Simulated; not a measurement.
# TeO2: pressure series

The parent structure is TeO2 (space group P2_12_12_1, No. 19).

```xyz
12
Lattice="4.9964 0.0000 0.0000 0.0000 4.9993 0.0000 0.0000 0.0000 7.6534" Properties=species:S:1:pos:R:3 pbc="T T T"
Te     3.5742     2.6729     2.8702
Te     3.9204     2.3264     6.6969
Te     1.0760     4.8260     4.7833
Te     1.4222     0.1733     0.9566
O      2.5271     0.7287     7.1582
O      4.9675     4.2706     3.3315
O      0.0289     1.7710     0.4952
O      2.4693     3.2283     4.3219
O      1.9790     1.2764     2.4090
O      0.5192     3.7229     6.2357
O      4.4772     1.2232     5.2445
O      3.0175     3.7760     1.4178
```

Cell and atoms are relaxed at each pressure.

Computed with Kohn–Sham DFT with the PBE functional, run with PAW and 420 eV plane waves, spin-orbit coupling left out, earlier PAW set.

Candidates:
(a) pressure 2.1 GPa
(b) pressure 4.5 GPa
(c) pressure 30 GPa

Base values:

- Smallest direct gap: 2.96 eV

Q: Order them by smallest direct gap, highest first.

A: (c) pressure 30 GPa (3.08 eV), (b) pressure 4.5 GPa (3.03 eV), (a) pressure 2.1 GPa (2.98 eV)

From pressure 30 GPa on, the axis ratios lie over 15 % from the base's, so the cell there is far from its starting form. With Te present, leaving out spin-orbit coupling can change the band edges. Load acts through the strain it causes; cell and atoms are relaxed under it. Whether these cells are dynamically stable was not tested. Competing high-pressure phases were not computed. Along this pressure series the structure jumps between pressure 9 GPa and pressure 15 GPa; cells beyond that are another form of it.
